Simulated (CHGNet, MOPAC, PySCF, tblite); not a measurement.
Equilibrium lattice constant a of antifluorite Li2Se: levels of theory against measurement

Reference value: 6.002 Å (measured, temperature not stated, no zero-point or thermal correction; as tabulated in Syrotyuk et al. (2015), arXiv:1510.06546).

```csv
level (code),value (Å)
IPEA1-xTB (tblite),5.793
PM6 semi-empirical Hartree-Fock (MOPAC),6.860
CHGNet 0.3.0,5.998
CHGNet-r²SCAN,5.952
PBE (PySCF),(withheld)
```

Question: Some entries are withheld; supply them.

Answer: 
- PBE (PySCF), value (Å): 6.011 ± 0.02

Differences against the reference: IPEA1-xTB -3.48 %, PM6 semi-empirical Hartree-Fock (MOPAC) +14.3 %, CHGNet 0.3.0 -0.07 %, CHGNet-r²SCAN -0.83 %, PBE +0.15 %.

Leaving aside IPEA1-xTB (doubt noted below): The reference's temperature isn't stated, so close values are not ranked against it. Off by more than 2.50 %, or 3.50 % on the side where a correction would as a rule narrow the miss (bounds picked here): PM6 semi-empirical Hartree-Fock (MOPAC) (+14.3 %).

The reference isn't brought to a static lattice, while the calculations are for one, so the differences are not the levels' errors alone. A static lattice is as a rule a little smaller than the measured one.  A ± on a computed value is a rough bar: the spread of its extrapolation, a floor set from checks against published values, or a statistical error. IPEA1-xTB: this parameter set was refitted to ionisation energies, not structures. IPEA1-xTB, PM6 semi-empirical Hartree-Fock (MOPAC): the run uses a supercell at the zone centre in place of a k mesh. PM6 semi-empirical Hartree-Fock (MOPAC): the cell moved over 20 % in volume from its start. PM6 semi-empirical Hartree-Fock (MOPAC): the method was fitted mainly to molecules.

Machine-learned potentials (CHGNet 0.3.0, CHGNet-r²SCAN) are trained on DFT data: a solid inside that data is no test of them.

Differences are worked out from the printed values.
